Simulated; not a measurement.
Start of a relaxation of (MgO)12/(TiN)4 rock salt (001) superlattice on MgO:

```yaml
crystal:
  lattice:
    - [3.00776, 0.00000, 0.00000]
    - [0.00000, 3.00776, 0.00000]
    - [0.00000, 0.00000, 34.02887]
  atoms:
    - { symbol: Mg, position: [0.00000, 0.00000, 0.00000] }
    - { symbol: O, position: [0.50000, 0.50000, 0.00000] }
    - { symbol: Mg, position: [0.50000, 0.50000, 0.06250] }
    - { symbol: O, position: [0.00000, 0.00000, 0.06250] }
    - { symbol: Mg, position: [0.00000, 0.00000, 0.12500] }
    - { symbol: O, position: [0.50000, 0.50000, 0.12500] }
    - { symbol: Mg, position: [0.50000, 0.50000, 0.18750] }
    - { symbol: O, position: [0.00000, 0.00000, 0.18750] }
    - { symbol: Mg, position: [0.00000, 0.00000, 0.25000] }
    - { symbol: O, position: [0.50000, 0.50000, 0.25000] }
    - { symbol: Mg, position: [0.50000, 0.50000, 0.31250] }
    - { symbol: O, position: [0.00000, 0.00000, 0.31250] }
    - { symbol: Mg, position: [0.00000, 0.00000, 0.37500] }
    - { symbol: O, position: [0.50000, 0.50000, 0.37500] }
    - { symbol: Mg, position: [0.50000, 0.50000, 0.43750] }
    - { symbol: O, position: [0.00000, 0.00000, 0.43750] }
    - { symbol: Mg, position: [0.00000, 0.00000, 0.50000] }
    - { symbol: O, position: [0.50000, 0.50000, 0.50000] }
    - { symbol: Mg, position: [0.50000, 0.50000, 0.56250] }
    - { symbol: O, position: [0.00000, 0.00000, 0.56250] }
    - { symbol: Mg, position: [0.00000, 0.00000, 0.62500] }
    - { symbol: O, position: [0.50000, 0.50000, 0.62500] }
    - { symbol: Mg, position: [0.50000, 0.50000, 0.68750] }
    - { symbol: O, position: [0.00000, 0.00000, 0.68750] }
    - { symbol: Ti, position: [0.00000, 0.00000, 0.75000] }
    - { symbol: N, position: [0.50000, 0.50000, 0.75000] }
    - { symbol: Ti, position: [0.50000, 0.50000, 0.81250] }
    - { symbol: N, position: [0.00000, 0.00000, 0.81250] }
    - { symbol: Ti, position: [0.00000, 0.00000, 0.87500] }
    - { symbol: N, position: [0.50000, 0.50000, 0.87500] }
    - { symbol: Ti, position: [0.50000, 0.50000, 0.93750] }
    - { symbol: N, position: [0.00000, 0.00000, 0.93750] }
```

Computed with PBE (plane waves to 420 eV, PAW). No spin–orbit coupling; the runs are not spin-polarised. Its k-point mesh 12×12×1, Fermi–Dirac width 0.05 eV.

Held fixed: cell quantities a, b, angles; free forces relaxed under 0.02 eV/Å.

Task: What does it relax into, and how much energy is released?

Result: The energy falls by 0.214 eV, and the end has space group P4/nmm, which the start had and the run cannot lower.

```yaml
crystal:
  lattice:
    - [3.00776, 0.00000, 0.00000]
    - [0.00000, 3.00776, 0.00000]
    - [0.00000, 0.00000, 34.16264]
  atoms:
    - { symbol: Mg, position: [0.00000, 0.00000, 0.00122] }
    - { symbol: O, position: [0.50000, 0.50000, 0.00139] }
    - { symbol: Mg, position: [0.50000, 0.50000, 0.06363] }
    - { symbol: O, position: [0.00000, 0.00000, 0.06361] }
    - { symbol: Mg, position: [0.00000, 0.00000, 0.12587] }
    - { symbol: O, position: [0.50000, 0.50000, 0.12587] }
    - { symbol: Mg, position: [0.50000, 0.50000, 0.18812] }
    - { symbol: O, position: [0.00000, 0.00000, 0.18812] }
    - { symbol: Mg, position: [0.00000, 0.00000, 0.25037] }
    - { symbol: O, position: [0.50000, 0.50000, 0.25037] }
    - { symbol: Mg, position: [0.50000, 0.50000, 0.31262] }
    - { symbol: O, position: [0.00000, 0.00000, 0.31263] }
    - { symbol: Mg, position: [0.00000, 0.00000, 0.37488] }
    - { symbol: O, position: [0.50000, 0.50000, 0.37487] }
    - { symbol: Mg, position: [0.50000, 0.50000, 0.43713] }
    - { symbol: O, position: [0.00000, 0.00000, 0.43713] }
    - { symbol: Mg, position: [0.00000, 0.00000, 0.49938] }
    - { symbol: O, position: [0.50000, 0.50000, 0.49938] }
    - { symbol: Mg, position: [0.50000, 0.50000, 0.56163] }
    - { symbol: O, position: [0.00000, 0.00000, 0.56163] }
    - { symbol: Mg, position: [0.00000, 0.00000, 0.62387] }
    - { symbol: O, position: [0.50000, 0.50000, 0.62389] }
    - { symbol: Mg, position: [0.50000, 0.50000, 0.68628] }
    - { symbol: O, position: [0.00000, 0.00000, 0.68611] }
    - { symbol: Ti, position: [0.00000, 0.00000, 0.75278] }
    - { symbol: N, position: [0.50000, 0.50000, 0.74973] }
    - { symbol: Ti, position: [0.50000, 0.50000, 0.81307] }
    - { symbol: N, position: [0.00000, 0.00000, 0.81256] }
    - { symbol: Ti, position: [0.00000, 0.00000, 0.87443] }
    - { symbol: N, position: [0.50000, 0.50000, 0.87494] }
    - { symbol: Ti, position: [0.50000, 0.50000, 0.93472] }
    - { symbol: N, position: [0.00000, 0.00000, 0.93777] }
```
